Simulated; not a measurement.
```xyz
16
Lattice="5.7171 0.0000 0.0000 0.0000 5.7171 0.0000 0.0000 0.0000 11.5313" Properties=species:S:1:pos:R:3 pbc="T T T"
Cu     0.0000     0.0000     0.0000
Cu     2.8586     2.8586     5.7657
Cu     0.0000     2.8586     2.6376
Cu     2.8586     0.0000     8.8937
Cd     2.8586     0.0000     2.7787
Cd     0.0000     2.8586     8.7527
Sn     0.0000     0.0000     5.7657
Sn     2.8586     2.8586     0.0000
S      1.2772     4.2583     1.3385
Se     4.0758     1.3857     7.2712
Se     1.3857     1.6413     4.2602
S      4.2583     4.4399    10.1929
Se     1.6413     4.3314     7.2712
S      4.4399     1.4588     1.3385
S      1.4588     1.2772    10.1929
Se     4.3314     4.0758     4.2602
```

Method: PBE (plane waves to 420 eV, PAW). Scalar-relativistic, without spin–orbit coupling. Its k-point mesh 4×4×2, Fermi–Dirac width 0.01 eV.

### Question
Work out from the relaxed cell above its composition, order, volume per atom and Cu and Cd bond lengths. What gap does PBE give it?

### Answer
A 16-atom cell of Cu2CdSn(S,Se)4 started in the kesterite structure, site fractions S 0.500, Se 0.500, short-range order +0.33 among the nearest mixed sites of the first mixed sublattice (0 is random, a negative value favours unlike neighbours), space group P-4 at the end, an ordered arrangement that its symmetry holds.
- volume per atom = 23.56 Å³
- Cu–S bonds (within 1.22 times the sum of covalent radii) = 2.327 Å on average, from 2.297 to 2.356 (8)
- Cu–Se bonds (within 1.22 times the sum of covalent radii) = 2.445 Å on average, from 2.433 to 2.457 (8)
- Cd–S bonds (within 1.22 times the sum of covalent radii) = 2.589 Å on average, from 2.589 to 2.589 (4)
- Cd–Se bonds (within 1.22 times the sum of covalent radii) = 2.657 Å on average, from 2.657 to 2.657 (4)
- PBE gap over the mesh and listed points off it = closed or nearly so (PBE underestimates gaps; the pure sulfide and selenide are semiconductors)
